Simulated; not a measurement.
A structure of (CdS)6/(CdSe)6 zinc blende (001) superlattice on CdS (CdS and CdSe held in this type, which need not be the stable form) off equilibrium:

```yaml
crystal:
  lattice:
    - [4.19022, 0.00000, 0.00000]
    - [0.00000, 4.19022, 0.00000]
    - [0.00000, 0.00000, 36.92528]
  atoms:
    - { symbol: Cd, position: [0.00000, 0.00000, 0.00000] }
    - { symbol: S, position: [0.50000, 0.00000, 0.04012] }
    - { symbol: Cd, position: [0.50000, 0.50000, 0.08023] }
    - { symbol: S, position: [0.00000, 0.50000, 0.12035] }
    - { symbol: Cd, position: [0.00000, 0.00000, 0.16047] }
    - { symbol: S, position: [0.50000, 0.00000, 0.20058] }
    - { symbol: Cd, position: [0.50000, 0.50000, 0.24070] }
    - { symbol: S, position: [0.00000, 0.50000, 0.28082] }
    - { symbol: Cd, position: [0.00000, 0.00000, 0.32093] }
    - { symbol: S, position: [0.50000, 0.00000, 0.36105] }
    - { symbol: Cd, position: [0.50000, 0.50000, 0.40117] }
    - { symbol: S, position: [0.00000, 0.50000, 0.44128] }
    - { symbol: Cd, position: [0.00000, 0.00000, 0.48140] }
    - { symbol: Se, position: [0.50000, 0.00000, 0.52462] }
    - { symbol: Cd, position: [0.50000, 0.50000, 0.56783] }
    - { symbol: Se, position: [0.00000, 0.50000, 0.61105] }
    - { symbol: Cd, position: [0.00000, 0.00000, 0.65427] }
    - { symbol: Se, position: [0.50000, 0.00000, 0.69748] }
    - { symbol: Cd, position: [0.50000, 0.50000, 0.74070] }
    - { symbol: Se, position: [0.00000, 0.50000, 0.78392] }
    - { symbol: Cd, position: [0.00000, 0.00000, 0.82713] }
    - { symbol: Se, position: [0.50000, 0.00000, 0.87035] }
    - { symbol: Cd, position: [0.50000, 0.50000, 0.91357] }
    - { symbol: Se, position: [0.00000, 0.50000, 0.95678] }
```

Calculation: PBE (plane waves to 420 eV, PAW). No spin–orbit coupling. Its k-point mesh 6×6×1, Fermi–Dirac width 0.01 eV.

Q: What forces act on the atoms (eV/Å, in the order given), and what is the pressure?

A: 
| atom | Fx | Fy | Fz |
|---|---|---|---|
| Cd1 | 0.000 | 0.000 | 0.155 |
| S2 | 0.000 | 0.000 | 0.025 |
| Cd3 | 0.000 | 0.000 | 0.011 |
| S4 | 0.000 | 0.000 | 0.000 |
| Cd5 | 0.000 | 0.000 | 0.000 |
| S6 | 0.000 | 0.000 | 0.000 |
| Cd7 | 0.000 | 0.000 | 0.000 |
| S8 | 0.000 | 0.000 | 0.000 |
| Cd9 | 0.000 | 0.000 | 0.000 |
| S10 | 0.000 | 0.000 | 0.000 |
| Cd11 | 0.000 | 0.000 | -0.011 |
| S12 | 0.000 | 0.000 | -0.025 |
| Cd13 | 0.000 | 0.000 | -0.155 |
| Se14 | 0.000 | 0.000 | -0.017 |
| Cd15 | 0.000 | 0.000 | -0.011 |
| Se16 | 0.000 | 0.000 | 0.000 |
| Cd17 | 0.000 | 0.000 | 0.000 |
| Se18 | 0.000 | 0.000 | 0.000 |
| Cd19 | 0.000 | 0.000 | 0.000 |
| Se20 | 0.000 | 0.000 | 0.000 |
| Cd21 | 0.000 | 0.000 | 0.000 |
| Se22 | 0.000 | 0.000 | 0.000 |
| Cd23 | 0.000 | 0.000 | 0.011 |
| Se24 | 0.000 | 0.000 | 0.017 |

Pressure: 1.53 GPa.
